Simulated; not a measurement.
(SrTe)3/(NaI)3 rock salt (110) superlattice on SrTe, space group Pmmm.

```xyz
12
Lattice="4.7518 0.0000 0.0000 0.0000 6.7200 0.0000 0.0000 0.0000 14.0173" Properties=species:S:1:pos:R:3 pbc="T T T"
Sr     0.0000     0.0000     0.0922
Te     0.0000     3.3600     0.0119
Sr     2.3759     3.3600     2.3937
Te     2.3759     0.0000     2.3937
Sr     0.0000     0.0000     4.6953
Te     0.0000     3.3600     4.7756
Na     2.3759     3.3600     6.9575
I      2.3759     0.0000     7.1512
Na     0.0000     0.0000     9.4024
I      0.0000     3.3600     9.4024
Na     2.3759     3.3600    11.8473
I      2.3759     0.0000    11.6535
```

All values below come from PBE (plane waves to 420 eV, PAW). Scalar-relativistic, without spin–orbit coupling; with elements this heavy it can move edges by tenths of an eV. Its k-point mesh 5×4×2, Fermi–Dirac width 0.01 eV.

Task: List the levels next to the gap at Γ of this cell's own (folded) zone, from the top of the valence band (the table ends after a fixed count of bands, which can cut a degenerate set).

Result: 
| band | E − E_v (eV) |
|---|---|
| v4 | -0.414 |
| v3 | -0.273 |
| v2 | -0.269 |
| v1 | -0.002 |
| c1 | 2.096 |
| c2 | 2.186 |
| c3 | 3.202 |
| c4 | 3.328 |
